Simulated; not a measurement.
## Ge, response to strain

Take Ge in the diamond structure (space group Fd-3m, No. 227) as the base.

```
CELL_PARAMETERS angstrom
      0.00000     2.88084     2.88084
      2.88084     0.00000     2.88084
      2.88084     2.88084     0.00000
ATOMIC_POSITIONS crystal
  Ge 0.00000 0.00000 0.00000
  Ge 0.25000 0.25000 0.25000
```

Cartesian axes are those of the cell as printed.

Strains are applied to the cell and any free atomic positions relax; under biaxial strain the out-of-plane vector relaxes too.

Level of theory: PBE, PAW, 420 eV (no spin-orbit coupling).

Notes on the quantities. pressure: mean of the normal stresses, compression positive; energy relative to the base: free energy F.

```json
[
 {"change": "base", "shortest interatomic distance": "249.5 pm", "pressure": "0.0 GPa", "energy relative to the base": "0 meV/atom"},
 {"change": "biaxial strain −3.00 %, plane normal [001], relaxed out of plane", "shortest interatomic distance": "246.3 pm", "pressure": "2.6 GPa", "energy relative to the base": "+17 meV/atom"},
 {"change": "biaxial strain −2.50 %, plane normal [001], relaxed out of plane", "shortest interatomic distance": "246.9 pm", "pressure": "2.1 GPa", "energy relative to the base": "+11 meV/atom"},
 {"change": "biaxial strain −2.00 %, plane normal [001], relaxed out of plane", "shortest interatomic distance": "247.4 pm", "pressure": "1.7 GPa", "energy relative to the base": "+7.2 meV/atom"},
 {"change": "biaxial strain −1.00 %, plane normal [001], relaxed out of plane", "shortest interatomic distance": "248.4 pm", "pressure": "0.8 GPa", "energy relative to the base": "+1.7 meV/atom"},
 {"change": "biaxial strain −0.50 %, plane normal [001], relaxed out of plane", "shortest interatomic distance": "248.9 pm", "pressure": "0.4 GPa", "energy relative to the base": "+0.4 meV/atom"},
 {"change": "biaxial strain +0.50 %, plane normal [001], relaxed out of plane", "shortest interatomic distance": "250.0 pm", "pressure": "-0.4 GPa", "energy relative to the base": "+0.4 meV/atom"},
 {"change": "biaxial strain +1.50 %, plane normal [001], relaxed out of plane", "shortest interatomic distance": "251.1 pm", "pressure": "-1.1 GPa", "energy relative to the base": "+3.7 meV/atom"},
 {"change": "biaxial strain +2.00 %, plane normal [001], relaxed out of plane", "shortest interatomic distance": "251.7 pm", "pressure": "-1.4 GPa", "energy relative to the base": "+6.4 meV/atom"},
 {"change": "biaxial strain +2.50 %, plane normal [001], relaxed out of plane", "shortest interatomic distance": "252.2 pm", "pressure": "-1.7 GPa", "energy relative to the base": "+9.9 meV/atom"}
]
```

Stability against distortions was not tested.
